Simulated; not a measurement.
# Rock-salt ZnS (model structure) (like a known high-pressure phase)

Level of theory: LDA (plane waves, PAW).

Numerical settings: plane-wave cutoff 500 eV, 14×14×14 k mesh, Fermi–Dirac smearing 0.05 eV, scalar-relativistic PAW data made under PBE.

Cell (relaxed at this level):

Space group Fm-3m (No. 225); a = 4.9662 Å, b = 4.9662 Å, c = 4.9662 Å, α = 90.00°, β = 90.00°, γ = 90.00°

```json
[
 {"atom": "Zn", "site": "4a", "symmetry": "m-3m", "x": "0.0000", "y": "0.0000", "z": "0.0000"},
 {"atom": "S", "site": "4b", "symmetry": "m-3m", "x": "0.5000", "y": "0.5000", "z": "0.5000"}
]
```
(The calculation used a cell of 2 atoms; values per cell refer to that cell.)

```
Property          Value
--------  -------------
band gap  zero (no gap)
```

Computed values are for the static lattice.

Cost on a shared machine: around 24 core-seconds (rough).

A model structure was made by putting elements into a prototype or built by hand; it is no filed structure, need not be a known phase, and can be a saddle point held by its symmetry.
